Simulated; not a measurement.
Ag2O: pressure series

Start from Ag$_{2}$O (space group Pn-3m, No. 224; a = 4.812 Å).

Cell and atoms are relaxed at each pressure.

Level of theory: plane-wave PAW DFT at the PBE level (unnamed code 420 eV), scalar-relativistic without spin-orbit coupling.

```
P (GPa)  V (Å³/atom)
-------  -----------
-2.00         19.158
-1.00         18.852
0.29          18.498
0.69          18.397
1.50          18.201
3.00          17.869
5.00          17.477
```

Problem. Fit a third-order Birch–Murnaghan equation of state.

Solution. Least squares on P(V) = (3B₀/2)[(V₀/V)^(7/3) − (V₀/V)^(5/3)]·[1 + (3/4)(B₀′ − 4)((V₀/V)^(2/3) − 1)] gives V₀ = 18.57 Å³/atom, B₀ = 70 GPa and B₀′ = 5.2.

The k-mesh is 7×7×7, Γ-centred, at every pressure. Load acts through the strain it causes; cell and atoms are relaxed under it. Whether these cells are dynamically stable was not tested. No other phases were tried under pressure. No Hubbard U is applied. Ag2O is a closed-shell (d¹⁰) semiconductor, whose gap PBE strongly underestimates. The final runs are not spin-polarised.
